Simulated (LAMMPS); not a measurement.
LAMMPS 22 Jul 2025, classical MD, Tersoff (SiO.tersoff): SiO2, 20109 atoms.

- task = MD, nve
- potential = Tersoff, SiO.tersoff
- copies of the repeat unit = 12×12×12
- shape (slab and sphere leave vacuum in the box) = sphere
- temperature = 1500 K
- steps = 600
- timestep = 1 fs
- neighbor skin = 2 Å
- neigh_modify = every 1 delay 0 check yes
- thermo = 100
- newton = on (default)
- atom_modify sort (bins of 2 Å where set) = 1000 (default)
- comm_style = brick (default)
- box = 175.2 × 175.2 × 175.2 Å, the particle off centre in vacuum
- start = generated ideal β-cristobalite lattice, warmed in an untimed run
- compared values = energy and forces of the first step, drift over the run

It runs on a single node (Arm Neoverse V2, 96 cores on 1 socket, no SMT, 1 L3 cache group).

Each time is the median wall time of two to five repeats, run one at a time on the otherwise empty machine; start-up is included. Unless noted, each process is bound to its own block of adjacent cores. Build: PyPI wheel: MPICH, OPENMP and OPT packages. Other compilers and libraries give other times. Scratch files lie in a memory file system. A preparatory run goes ahead and isn't timed.

First run (64 ranks, processors = * * * (default), balance = none (default)):

```
Loop time of 1.44605 on 64 procs for 600 steps with 20109 atoms

Performance: 35.849 ns/day, 0.669 hours/ns, 414.922 timesteps/s, 8.344 Matom-step/s
99.5% CPU use with 64 MPI tasks x 1 OpenMP threads

MPI task timing breakdown:
Section |  min time  |  avg time  |  max time  |%varavg| %total
---------------------------------------------------------------
Pair    | 5.2192e-05 | 0.16524    | 1.3327     | 107.5 | 11.43
Neigh   | 0.00013566 | 0.0077668  | 0.061664   |  22.8 |  0.54
Comm    | 0.0014465  | 0.011614   | 0.058285   |  13.8 |  0.80
Output  | 0.00016295 | 0.012718   | 0.014553   |   4.2 |  0.88
Modify  | 7.3638e-05 | 0.0012685  | 0.009565   |   8.7 |  0.09
Other   |            | 1.247      |            |       | 86.27

Nlocal:        314.203 ave        2523 max           0 min
Histogram: 56 0 0 0 0 0 0 0 0 8
Nghost:        203.953 ave        1468 max           0 min
Histogram: 56 0 0 0 0 0 0 0 0 8
Neighs:              0 ave           0 max           0 min
Histogram: 64 0 0 0 0 0 0 0 0 0
FullNghs:      7083.31 ave       57091 max           0 min
Histogram: 56 0 0 0 0 0 0 0 0 8

Total # of neighbors = 453332
Ave neighs/atom = 22.543737
Neighbor list builds = 21
Dangerous builds = 0
```

Second run:

```
Loop time of 0.584095 on 64 procs for 600 steps with 20109 atoms

Performance: 88.753 ns/day, 0.270 hours/ns, 1027.231 timesteps/s, 20.657 Matom-step/s
93.0% CPU use with 64 MPI tasks x 1 OpenMP threads

MPI task timing breakdown:
Section |  min time  |  avg time  |  max time  |%varavg| %total
---------------------------------------------------------------
Pair    | 3.6947e-05 | 0.16243    | 0.50762    |  49.6 | 27.81
Neigh   | 0.00040403 | 0.0084375  | 0.025526   |  10.7 |  1.44
Comm    | 0.00044926 | 0.066707   | 0.24612    |  30.9 | 11.42
Output  | 0.00013108 | 0.0036545  | 0.0061266  |   4.4 |  0.63
Modify  | 5.9416e-05 | 0.0012219  | 0.0035051  |   3.9 |  0.21
Other   |            | 0.3416     |            |       | 58.49

Nlocal:        314.203 ave         961 max           0 min
Histogram: 34 2 2 2 2 2 2 4 4 10
Nghost:         1121.3 ave        3466 max           0 min
Histogram: 34 2 2 2 2 2 4 4 2 10
Neighs:              0 ave           0 max           0 min
Histogram: 64 0 0 0 0 0 0 0 0 0
FullNghs:      7083.31 ave       21861 max           0 min
Histogram: 34 2 2 2 2 3 1 4 4 10

Total # of neighbors = 453332
Ave neighs/atom = 22.543737
Neighbor list builds = 21
Dangerous builds = 0
```

Q: Which of these changes turns the first timing block into the second?
A) processors = 1 1 64
B) balance = balance 1.05 shift xyz 20 1.02
C) balance = fix b all balance 200 1.1 shift xyz 10 1.05
D) processors = * * 1

A: A, processors = 1 1 64. The largest move is in other (Other): 1.2 s to 0.34 s. The slowest rank's pair time is 8.07 times the mean in the first run and 3.13 times in the second; the others wait. What the program resolved moves too: grid of ranks from 4 by 4 by 4 to 1 by 1 by 64. The other changes gave 1.6 s (processors = * * 1), 0.44 s (balance = fix b all balance 200 1.1 shift xyz 10 1.05), 0.44 s (balance = balance 1.05 shift xyz 20 1.02), against 0.81 s here and 1.7 s at first.
